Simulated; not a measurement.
A periodic model of amorphous As₄₈:

```xyz
48
Lattice="10.3415 -0.4098 -0.5534 -0.4098 10.2194 -0.6888 -0.5534 -0.6888 10.1306" Properties=species:S:1:pos:R:3 pbc="T T T"
As     0.1084     1.9188     5.5670
As     2.0975     8.9388     2.6710
As     2.9089     6.8011     8.0767
As     2.2085    -0.0100     5.5774
As     5.5606     6.8968    -0.5503
As     0.1740     8.7116     8.0623
As    -0.6667     8.7393     4.9479
As     8.1250     4.3918     7.3816
As     5.6394     8.9579     0.9637
As     1.4955     7.2844     4.9967
As     4.9284    -0.5347     8.3512
As     2.2109     3.3807     1.7980
As     9.9572     2.9193     1.8348
As     7.2744     2.5650     3.9953
As     4.2967     5.7559     1.3267
As     8.3742     6.1427     4.6640
As     0.0477     9.9837     1.6150
As     4.9674     3.3078     1.4518
As     7.8296     2.2699    -0.0128
As     2.1713     7.5035     0.1450
As     2.9381     4.4905     6.8914
As     8.8868    -0.6669     7.3798
As     7.8848     4.7407    -0.3724
As     4.0740     8.8308     5.3435
As     6.3294     7.3895     5.7947
As     2.4437     1.2897     8.3669
As     5.2803     7.4191     2.8776
As     1.5458     5.1715    -0.0437
As     8.1186     2.1075     6.3429
As     4.3157     2.2492     5.5974
As     5.7037     0.4391     4.3913
As     2.1384     4.9292     4.4803
As    -0.3217     8.2674    -0.1164
As     5.9197     1.7131     7.9260
As     6.7028     8.4108     8.0732
As     9.9537     5.2397     0.9510
As     5.4916     4.1876     4.4815
As     0.2945     6.4489     7.0021
As     2.3398     2.0731     4.1081
As    -0.3315     4.2756     4.6862
As     0.8703     3.1216     7.6458
As     8.3474     9.0273     2.3972
As     4.1437     0.3870     2.3705
As     4.0690     3.0261     9.1490
As     9.4967     1.2485     8.8918
As     7.6025     6.6406     2.2508
As     1.8521     1.3309     0.3819
As     5.7851     5.1591     6.7820
```

Computed with PBE-D3(BJ), scalar-relativistic without spin-orbit coupling (plane waves to 420 eV, PAW).

A CHGNet melt-quench gave the starting glass, which DFT then relaxed. The hot cell started wider than the set density and was brought back towards it in steps. It is the lowest in DFT energy of 3 quenches. It is a model cell: composition and starting density were chosen by hand, and all elements were melted together. The geometry includes D3(BJ) dispersion. Its density started from a set value of 4.61 and ended at 5.63 g/cm³, well above that of real amorphous arsenic and close to that of the grey crystal. The model also has no band gap on the mesh, whereas real amorphous arsenic is a semiconductor, so its share of fourfold atoms shouldn't be taken as typical of the real glass. Cooling (nominally 53 K/ps over its main leg) ran many orders faster than in experiment, which tends to leave more defects and strain. A cell of this size samples the disorder only roughly. Volume and shape were free in the relaxation. Stress components on the final sampling reach 1.1 GPa. On a 2×2×2 Γ-centred mesh force components of up to 0.51 eV/Å stay, since the relaxation ran on one k-point at (1/4, 1/4, 1/4).

Neighbours within As-As 2.76 Å count as bonded.

Give the coordination numbers, mean bond lengths and angles.


The mean coordination of As comes out as 3.12 (2 with 2, 38 with 3, 8 with 4) and the mean As-As bond is 2.555 Å (spread 0.071 Å, 75 counted). The bond angle at As comes out as mean 98.8°, spread 17.7°.

Which atoms depart from the most common coordination of their element?

As1 has 4 (As41 2.52 Å, As40 2.55 Å, As39 2.67 Å, As29 2.75 Å; As4 at 2.85 Å just beyond); As12 has 4 (As47 2.52 Å, As28 2.65 Å, As39 2.66 Å, As13 2.66 Å; As18 at 2.78 Å just beyond); As18 has 2 (As44 2.49 Å, As15 2.54 Å; As12 at 2.78 Å just beyond); As24 has 4 (As11 2.51 Å, As4 2.70 Å, As25 2.71 Å, As31 2.74 Å); As25 has 4 (As48 2.50 Å, As35 2.52 Å, As16 2.65 Å, As24 2.71 Å); As29 has 4 (As8 2.51 Å, As14 2.54 Å, As34 2.74 Å, As1 2.75 Å); As31 has 4 (As43 2.55 Å, As30 2.58 Å, As14 2.67 Å, As24 2.74 Å); As34 has 4 (As11 2.49 Å, As44 2.58 Å, As19 2.58 Å, As29 2.74 Å; As30 at 2.88 Å just beyond); As38 has 2 (As10 2.48 Å, As6 2.50 Å; As3 at 2.85 Å just beyond); As39 has 4 (As30 2.48 Å, As4 2.55 Å, As12 2.66 Å, As1 2.67 Å).
